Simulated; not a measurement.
What uniaxial strain ε_xx = +1.17 % does to ScAl3

The reference is ScAl3 in the Cu3Au type structure (space group Pm-3m, No. 221; a = 4.1066 Å; relaxed with 0.1 eV smearing). Axes: x, y, z lie along the cube axes.

Modification: uniaxial strain ε_xx = +1.17 %, all other strain components held at zero; the atoms relax in the strained cell.

Computed with PBE (plane waves to 420 eV, PAW, spin-orbit coupling left out), earlier PAW set. Γ-centred 14×14×14 mesh, Fermi–Dirac width 0.1 eV.

| quantity | base | changed | shift |
|---|---|---|---|
| volume per atom | 17.31 Å³ | 17.52 Å³ | +0.203 Å³ |
| space group | Pm-3m (No. 221) | P4/mmm (No. 123) | – |
| shortest interatomic distance | 2.904 Å | 2.904 Å | 0.000 Å |
| energy relative to the base (free energy F) | 0 meV/atom | +1.3 meV/atom | +1.3 meV/atom |
| pressure (mean of the normal stresses, compression positive) | 0.0 GPa | -1.0 GPa | -1.0 GPa |
| band gap | zero | zero | – |
| stress (xx, yy, zz, yz, xz, xy; compression positive) | – | (-2.0, -0.4, -0.4, 0.0, 0.0, 0.0) GPa | – |

Final structure:

```xyz
4
Lattice="4.1547 0.0000 0.0000 0.0000 4.1066 0.0000 0.0000 0.0000 4.1066" Properties=species:S:1:pos:R:3 pbc="T T T"
Al     0.0000     2.0533     2.0533
Al     2.0773     2.0533     0.0000
Al     2.0773     0.0000     2.0533
Sc     0.0000     0.0000     0.0000
```

Whether these cells are dynamically stable was not tested. The final runs are not spin-polarised.

The program is a quantum-chemistry and plane-wave code.
